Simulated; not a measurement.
Structure of bulk hexagonal BN (AA'), O on a N site (periodic cell): The frame is taken from a snapshot of dynamics held at 250 K (mean kinetic temperature of the stretch 255 K), run with the CHGNet potential and a short-range wall. The name is that of the starting crystal, which the dynamics can distort; the cell is held at a set size, with the layers much further apart than in real hexagonal BN (PBE without a dispersion correction hardly binds them), and any defect was built in by hand and is neutral. The stretch lasted under a few ps.

```xyz
64
Lattice="10.1359 0.0000 0.0000 0.0000 8.7779 0.0000 0.0000 0.0000 8.4192" Properties=species:S:1:pos:R:3 pbc="T T T"
B      9.9419     1.5661     2.2798
B      1.4680     0.5945     6.1692
N      0.2464     1.3552     6.1475
N      1.0965     0.8296     2.1044
B      1.0842     3.7807     1.9448
B      0.2092     2.8201     6.0616
N      1.5039     3.5275     6.2330
N      9.9318     3.0935     2.0713
B      9.8556     6.0489     2.1842
B      1.4945     4.9737     6.3106
N      0.1901     5.7191     6.2094
O      1.0694     5.2692     1.9288
B      1.1060     8.1562     2.1001
B      0.1879     7.1562     6.2012
N      1.4991     7.8977     6.2365
N      9.9658     7.4364     2.1587
B      2.3937     1.6110     2.1546
B      3.9727     0.5678     6.1683
N      2.7081     1.3244     6.2350
N      3.6208     0.8392     2.1854
B      3.6122     3.7287     2.3050
B      2.7297     2.7833     6.2713
N      3.9860     3.5157     6.1461
N      2.3357     3.0697     2.0105
B      2.3680     5.9705     2.1642
B      3.9888     4.9617     6.1026
N      2.7381     5.7324     6.1461
N      3.5687     5.2060     2.2895
B      3.6180     8.1848     2.1295
B      2.7356     7.2184     6.1501
N      4.0153     7.9186     6.1240
N      2.3636     7.4194     2.0784
B      4.8954     1.6026     2.0807
B      6.5241     0.6417     6.2213
N      5.2646     1.3418     6.2666
N      6.1060     0.8544     2.1481
B      6.1237     3.8283     2.3338
B      5.2586     2.8149     6.2298
N      6.4819     3.4814     6.1646
N      4.9005     3.0613     2.3722
B      4.8490     6.0098     2.2687
B      6.5590     5.0328     6.1804
N      5.2634     5.7534     6.0833
N      6.1287     5.2768     2.4838
B      6.1195     8.1723     2.3209
B      5.3440     7.1948     6.1793
N      6.5391     7.9480     6.3086
N      4.8453     7.4268     2.3368
B      7.4517     1.5786     2.2320
B      9.1053     0.6285     6.3028
N      7.8136     1.2735     6.3226
N      8.6506     0.8542     2.2106
B      8.6162     3.7847     2.2241
B      7.7628     2.7604     6.1725
N      9.0893     3.5735     6.1108
N      7.3771     3.0629     2.2425
B      7.3825     5.9887     2.4302
B      9.0681     5.0053     6.2297
N      7.7790     5.6672     6.3993
N      8.6558     5.2914     2.3490
B      8.6383     8.1652     2.2412
B      7.8152     7.1698     6.3584
N      9.0321     7.9263     6.2627
N      7.3817     7.4343     2.3613
```

Computed with PBE, scalar-relativistic without spin-orbit coupling (plane waves to 420 eV, PAW). Sampling: a 2×2×2 Γ-centred mesh; Fermi-Dirac width 0.02 eV; collinear spin, started from a total moment of 1 μB (at the end a net moment of 0.6 μB).

Q: What static pressure (without the ions' kinetic part) does the frame have on this sampling and cutoff?

A: -5.02 GPa

Q: Give the DFT forces beside those of the CHGNet potential, and the mean absolute difference of the components.

A: 
```
atom     Fx     Fy     Fz  Fx CHGNet  Fy CHGNet  Fz CHGNet
----  -----  -----  -----  ---------  ---------  ---------
B1     0.82   1.17  -1.65       0.54       0.38      -0.94
B2     0.34  -0.31   0.63       0.25       0.00       0.23
N3    -1.87  -0.32  -0.05      -1.27      -0.31       0.03
N4    -0.13   0.87   0.79      -0.20       0.83       0.41
B5    -1.15  -0.66  -0.14      -0.73      -1.14       0.31
B6     0.55   0.12   1.25       0.25       0.04       0.61
N7    -1.42   0.11   0.05      -0.90       0.04      -0.04
N8    -0.07  -0.97   0.80       0.27      -0.27       0.30
B9     0.92  -1.18   0.08       0.16      -0.75      -0.09
B10   -0.41   0.89  -1.51      -0.17       0.63      -0.71
N11    0.71  -0.26   0.44       0.35      -0.01       0.23
O12   -0.42  -0.17   0.83      -0.25      -0.13       0.33
B13   -0.14   0.79  -0.31      -0.09       0.60       0.02
B14    0.38   1.25   0.44       0.27       0.80       0.23
N15   -2.36   0.85  -0.53      -1.41       0.46      -0.25
N16   -1.22   0.89   0.15      -0.69       0.20       0.05
B17   -1.97  -1.02  -0.59      -1.25      -0.97      -0.33
B18    0.98   1.45   0.64       0.76       0.85       0.31
N19    1.05  -0.17  -0.27       0.59      -0.14      -0.14
N20    0.37   1.54  -0.84       0.04       0.96      -0.38
B21   -0.12   1.28  -0.76       0.22       0.83      -0.33
B22    0.44  -0.25  -0.88       0.27      -0.04      -0.34
N23    0.15   0.16   0.64       0.12       0.19       0.25
N24    0.76  -0.45   0.97      -0.01       0.03       0.37
B25    0.09   0.82  -0.39       0.60       0.64      -0.19
B26    0.31   1.49   0.13       0.21       1.02       0.11
N27   -0.07  -0.30   0.50      -0.09      -0.26       0.23
N28    0.93   0.55  -0.27       0.15       0.60      -0.14
B29   -0.25  -0.80   0.91       0.05      -0.31       0.33
B30    1.19  -1.62   0.11       0.65      -1.08       0.07
N31    0.41  -0.40   0.00       0.19      -0.14       0.05
N32   -0.41  -0.47   0.11      -0.56      -0.57       0.06
B33   -0.55  -0.03   1.87      -0.10      -0.17       0.88
B34   -0.02  -1.45   1.16      -0.09      -0.91       0.49
N35   -0.89  -0.08  -0.57      -0.45      -0.20      -0.27
N36    2.34  -0.28   0.21       1.42      -0.02       0.15
B37    0.36  -0.68   0.62       0.09      -0.57       0.19
B38   -1.35  -1.59  -0.44      -0.61      -0.87      -0.15
N39    2.78   2.46  -0.01       1.66       1.61       0.04
N40   -1.20  -0.70  -1.17      -0.81      -0.33      -0.56
B41   -0.11  -1.79   1.53       0.19      -0.98       0.63
B42   -2.67  -2.52   0.10      -1.73      -1.70       0.01
N43    0.99  -1.34   0.32       0.79      -0.85       0.20
N44   -0.68  -0.24  -0.99      -0.39      -0.23      -0.49
B45   -0.33   0.25  -0.42      -0.16       0.26      -0.22
B46   -2.74   0.27  -0.19      -1.80       0.17      -0.09
N47    1.11  -0.83  -0.27       0.50      -0.71      -0.13
N48    0.49   1.18  -0.92       0.23       0.53      -0.38
B49   -3.25   0.73  -0.50      -2.21       0.46      -0.21
B50   -0.25  -1.00  -0.80      -0.39      -0.69      -0.32
N51    0.13   3.06  -0.68       0.14       2.10      -0.35
N52    1.64  -0.79   0.62       1.08      -0.27       0.24
B53    1.65   0.83  -0.13       0.84       0.38      -0.05
B54    1.17   0.58   0.42       0.86       0.49       0.18
N55   -1.44  -2.18  -0.15      -0.88      -1.42      -0.01
N56    0.49  -0.18   0.16       0.64      -0.08       0.07
B57   -0.04   0.29  -0.22      -0.27       0.27      -0.08
B58   -0.04  -0.65   0.26       0.09      -0.59       0.06
N59    1.66   2.62  -0.57       0.89       1.59      -0.26
N60    0.11  -1.54  -0.43       0.58      -0.84      -0.27
B61    0.77   0.11  -0.10       0.32       0.21       0.01
B62   -1.23   0.48  -0.29      -0.62       0.52      -0.09
N63    2.34  -0.57   0.28       1.57      -0.58       0.13
N64    0.36   0.70   0.03       0.32       0.43      -0.04
```
(forces in eV/Å)
Mean absolute difference 0.353 eV/Å against an r.m.s. DFT component of 1.02 eV/Å.
